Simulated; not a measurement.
zinc blende BeTe, (111) cell, strained to MgSe (held in plane at the PBE lattice of zinc blende MgSe, not of its rocksalt form): strain +5.85 and +5.85 % in plane, -2.07 % along the normal after relaxing.

```xyz
6
Lattice="4.2391 0.0000 0.0000 -2.1195 3.6712 0.0000 0.0000 0.0000 9.6065" Properties=species:S:1:pos:R:3 pbc="T T T"
Be     0.0000     0.0000    -0.0235
Te     0.0000     0.0000     2.4251
Be     0.0000     2.4474     3.1786
Te     0.0000     2.4474     5.6273
Be     2.1195     1.2237     6.3808
Te     2.1195     1.2237     8.8294
```

Levels used, each named beside its values: PBE (plane waves to 420 eV, PAW); r2SCAN (plane waves to 500 eV, PAW); HSE06 (plane waves to 420 eV, PAW). Geometries and values that name no level are of the first. No spin–orbit coupling; with elements this heavy it can move edges by tenths of an eV. Its k-point mesh 9×9×4, Fermi–Dirac width 0.01 eV. HSE06 ran on meshes of its own (6×6×2); its edges and gaps are taken over the mesh and over extra points off it, mostly where PBE has its edges.

All levels ran on one geometry.

| level | mesh | gap (eV) | valence edge over the mean potential (eV) | conduction edge (eV) |
|---|---|---|---|---|
| PBE | 9×9×4 | 1.86 | 0.55 | 2.41 |
| r2SCAN | 9×9×4 | 2.18 | 0.39 | 2.57 |
| HSE06 | 6×6×2 | 2.53 | 0.10 | 2.63 |
